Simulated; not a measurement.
## A computed series for ZrS2: response to strain

Consider ZrS$_{2}$ in the CdI2 type structure (space group P-3m1, No. 164; a = 3.635 Å, c = 5.720 Å; layered, stacked along the Cartesian z axis). Axes: x lies along a and z along c of the hexagonal cell.

Strains are applied to the cell and any free atomic positions relax; under biaxial strain the out-of-plane vector relaxes too.

The values are results of PBE-D3(BJ), PAW, 420 eV (without spin-orbit coupling), not measurements.

```json
[
 {"change": "base", "volume per atom": "21.81 Å³", "smallest direct gap": "1.41 eV", "band gap": "0.66 eV"},
 {"change": "biaxial strain +0.50 %, plane normal [001], relaxed out of plane", "volume per atom": "21.99 Å³", "smallest direct gap": "1.38 eV", "band gap": "0.69 eV"},
 {"change": "isotropic strain +0.89 %", "volume per atom": "22.40 Å³", "smallest direct gap": "1.42 eV", "band gap": "0.78 eV"},
 {"change": "isotropic strain +1.10 %", "volume per atom": "22.54 Å³", "smallest direct gap": "1.43 eV", "band gap": "0.80 eV"},
 {"change": "uniaxial strain ε_xx = −4.52 %", "volume per atom": "20.83 Å³", "smallest direct gap": "1.04 eV", "band gap": "0.30 eV"},
 {"change": "uniaxial strain ε_xx = +5.75 %", "volume per atom": "23.07 Å³", "smallest direct gap": "1.11 eV", "band gap": "0.81 eV"}
]
```

Stability against distortions was not tested.
